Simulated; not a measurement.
## By hand: energy of one form of ZrB2 over another

Consider the energy of one form of ZrB2 over another. The value is E(A) − E(B), in meV per atom.

A: ZrB2 (P6₃/mmc), 6 atoms in the cell; this is a structure built by hand that this text hasn't matched to a measured one.
```
CELL_PARAMETERS angstrom
      3.08036     0.00000     0.00000
     -1.54018     2.66767     0.00000
      0.00000     0.00000     8.54951
ATOMIC_POSITIONS crystal
  Zr 0.66667 0.33333 0.75000
  Zr 0.33333 0.66667 0.25000
  B  0.66667 0.33333 0.47299
  B  0.33333 0.66667 0.52701
  B  0.33333 0.66667 0.97299
  B  0.66667 0.33333 0.02701
```

B: ZrB2 (P6/mmm), 3 atoms in the cell.
```
ZrB2
1.0
    3.17064     0.00000     0.00000
   -1.58532     2.74585     0.00000
    0.00000     0.00000     3.54342
Zr B
1 2
Direct
  0.00000   0.00000   0.00000
  0.33333   0.66667   0.50000
  0.66667   0.33333   0.50000
```

Method: PAW, neutral cells at 0 K with nuclei at rest, on structures from PBE. The program runs with its PAW set soft_1. Other levels take these structures. The lattices are those relaxed with PBE, so at other levels the solids can be strained, which adds to the spread. A dispersion term (D3(BJ), or D4 for r2SCAN) was computed beside these levels and is taken off wherever the name lacks it. Space groups of crystals are read within 0.01 Å. No phonons were computed, so the higher form may be unstable once its symmetry is let go.

Total energies of the cells in eV, at zero smearing width. They compare only within one column; the weights balance every element.

| cell | atoms | weight | PBE | LDA |
|---|---|---|---|---|
| A: ZrB2 (P6₃/mmc) | 6 | +1 | -8992.25556 | -8754.99506 |
| B: ZrB2 (P6/mmm) | 3 | −2 | -4498.74794 | -4380.25909 |

PBE: (-8992.25556) − 2 × (-4498.74794) = 5.240 eV; dividing by 6 atoms gives 873 meV/atom.

LDA: (-8754.99506) − 2 × (-4380.25909) = 5.523 eV; dividing by 6 atoms gives 921 meV/atom.

What follows from the PBE value: Against the thermal energy at 300 K, k_BT = 25.9 meV, the difference of 873.4 meV per atom is 34 k_BT. To turn the order at 1000 K, where k_BT = 86.2 meV, the higher one would need 10 k_B per atom more entropy.
